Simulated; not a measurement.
Ni on the 1x1 (0001) surface of hcp Ti, one in a 2x2 cell, energies for each (29.9 Å²). Energies are against an atom of fcc Ni, ferromagnetic, without zero-point or thermal terms; each row is named by its start.

All values below come from PBE (plane waves to 420 eV, PAW).

Set-up: 17 atoms, 6.8 Å thick at the start under the adsorbate (thin: gaps and levels are the slab's own); mesh 6x6x1; 0.1 eV smearing; dipole correction on; 8 atoms held, the rest relaxed; each run with such symmetry as its start has; spin-polarised, no spin-orbit, no U, no dispersion correction.

A negative adsorption energy means that the adsorbate is more stable on the surface than in its reference. Starts that drift may end in the same place. Heights count from the host atoms within 0.3 Å of the top one. Moments are the whole cell's: they sit mainly on the held Ti atoms of the thin slab's bottom face (about 0.19 μB each), and Ni in the hollow Ti-Ti-Ti carries almost none.

| starting site | E_ads (eV) | height (Å) | nearest host atom (Å) | bonded to | Δ work function (eV) | lateral drift (Å) | moment of the cell (μB) |
|---|---|---|---|---|---|---|---|
| top Ti | 0.61 | 1.67 | Ti 2.08 | Ti | [?] | 0.0 | 1.2 |
| hollow Ti-Ti-Ti | -0.29 | 1.68 | Ti 2.39 | 3 Ti | -0.27 | 0.0 | 1.1 |
| hollow Ti-Ti-Ti over Ti at depth 2.2 Å | [?] | [?] | Ti 2.40 | 3 Ti | -0.26 | 0.0 | 1.1 |
| bridge Ti-Ti (span 2.9 Å) | -0.29 | 1.68 | Ti 2.39 | 3 Ti | -0.27 | 0.9 | 1.1 |

### Question
Some entries are withheld; supply them.

### Answer

- top Ti, Δ work function (eV): -0.20
- hollow Ti-Ti-Ti over Ti at depth 2.2 Å, E_ads (eV): -0.18
- hollow Ti-Ti-Ti over Ti at depth 2.2 Å, height (Å): 1.69
